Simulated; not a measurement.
**rock-salt TiN (1 1 1) on hexagonal (lonsdaleite) Si (0 0 1) (film strained to the substrate, started from cuts of the bulks and a machine-learned relaxation; slabs Si48 and N28Ti28, which can lie off the formulas)**

A periodic stack without vacuum, rock-salt TiN (1 1 1) on hexagonal (lonsdaleite) Si (0 0 1) (film strained to the substrate, started from cuts of the bulks and a machine-learned relaxation; slabs Si48 and N28Ti28, which can lie off the formulas): substrate slab Si48, film N28Ti28, surface cells [[0, -2], [2, 0]] and [[1, -3], [3, -2]], film strained by -3.0 and -3.0 %, outermost planes Si/Si and N/Ti as cut, which need not be the usual terminations and can put a slab off its formula.

The start was prepared with a machine-learned potential, and the result is one local minimum, with the in-plane cell held and forces under 0.04 eV/Å; the film can end far from its bulk form.

All values below come from PBE (plane waves to 420 eV, PAW). Spin–orbit coupling is left out; the runs are not spin-polarised; PBE gaps are too small against experiment. Its k-point mesh 4×4×1, Fermi–Dirac width 0.05 eV.

| Item | Result |
|---|---|
| interface area | 51.4 Å² |
| period | 28.89 Å |
| heights between the nearest atoms of the two slabs at the two interfaces | 1.03 and 1.97 Å |
| Si–Ti contacts across the interfaces within 1.22 times the sum of covalent radii | 25, mean 2.79 Å |
| N–Si contacts across the interfaces within 1.22 times the sum of covalent radii | 7, mean 1.84 Å |
| estimate of the barrier | withheld, since the two interfaces are unlike |
| slope of the mean potential energy in the substrate | +5.6 MV/cm × e |

```
Ti7N7Si12
1.0
    7.70304    -0.00015     0.00222
    3.85163     6.67051    -0.07519
   -3.03797     0.49934    28.88327
Si N Ti
48 28 28
Cartesian
  2.14030   1.10705   4.84113
  5.95847   1.01809   4.64784
  3.94415   4.33797   4.81501
  7.94370   4.29040   4.80785
  4.03224   2.17182   3.85320
  7.92912   2.10080   3.86149
  5.95741   5.46383   4.42523
  9.77251   5.42881   3.82281
  4.09687   2.32945   1.37929
  8.05748   1.92166   1.39510
  5.96336   5.43580   2.16752
  9.58107   5.35850   1.35488
  2.45780   0.65427   1.01514
  5.96016   0.97362   1.13209
  4.14190   4.77810   0.96490
  7.43591   4.17051   0.97279
  2.09826   1.11442  11.18399
  5.98324   1.09602  11.22241
  4.03434   4.43416  11.09523
  7.86787   4.41364  11.14867
  4.05536   2.18223  10.38282
  7.87514   2.19155  10.34942
  5.96435   5.54864  10.31157
  9.79302   5.54450  10.34553
  4.06345   2.15797   8.00088
  7.86335   2.15161   7.97851
  5.96101   5.51082   7.91319
  9.80025   5.53310   7.96347
  2.11889   1.09055   7.22000
  5.95688   1.04476   7.09257
  3.99632   4.37229   7.19852
  7.91285   4.36255   7.18505
  2.34173   1.28204  17.52809
  5.92970   0.91460  17.53320
  4.03173   4.52097  18.17006
  7.66672   4.66234  17.49241
  4.21334   2.34215  16.62556
  0.17849   2.28588  17.39528
  5.80362   5.73740  16.58715
  2.06673   5.41481  16.59266
  4.07392   2.23785  14.28497
  0.18628   2.25354  14.63460
  5.94461   5.62547  14.24579
  2.07533   5.54424  14.24844
  2.05599   1.19613  13.57773
  6.04610   1.13430  13.60510
  4.03385   4.46212  13.46552
  7.84575   4.38304  13.54380
  7.40285   5.12939  19.19377
  4.52767   6.00100  19.19104
 -2.03191   0.48507  19.24389
  2.85987   1.30694  19.23624
  0.17723   2.30875  19.30657
  5.05052   3.36510  19.22097
  2.50808   4.22741  19.21273
  1.82102   2.63399  21.64504
  6.79654   3.60917  21.63046
  4.02594   4.55889  21.65191
  1.27212   5.51443  21.58804
  6.23307   6.46948  21.58227
 -0.38434   0.76042  21.66120
  4.57417   1.69820  21.63611
  7.87643   6.81244  24.10627
  1.27167   1.09565  24.16625
 -1.47725   2.04524  24.15345
  3.47621   2.99556  24.14215
  0.73135   3.95399  24.13161
  5.67612   4.91319  24.11783
  2.92111   5.86170  24.11005
  2.38220   4.29359  26.65033
  7.35054   5.25836  26.60624
  4.57728   6.21892  26.62888
 -2.03879   0.48725  26.69141
  2.92439   1.44172  26.65827
  0.16486   2.37127  26.63418
  5.10834   3.36702  26.62999
  0.81222   3.89143  20.32491
  5.71870   4.86235  20.39157
  2.90080   5.84899  20.37305
  7.88045   6.76270  20.23193
  1.21292   0.97813  20.34496
  6.20449   2.08661  20.34546
  3.46092   2.91785  20.40148
  2.92159   1.38611  22.88144
  0.16822   2.35244  22.86756
  5.12180   3.30021  22.87954
  2.38142   4.27327  22.86925
  7.34288   5.20722  22.83025
  4.58007   6.16017  22.84714
 -2.03260   0.44803  22.88288
  1.27328   5.57096  25.37815
  6.22739   6.50623  25.37370
 -0.36805   0.78277  25.42864
  4.58121   1.75186  25.42749
  1.82300   2.69578  25.41154
 -0.92676   3.65481  25.38616
  4.01137   4.59636  25.38722
  3.51371   3.02606  27.88672
  0.73172   3.97424  27.75331
  5.68803   4.96865  27.73983
  2.92539   5.90666  27.86818
  7.83962   6.83100  27.83666
  1.26741   1.18698  27.90852
 -1.50105   2.09348  27.77790
```
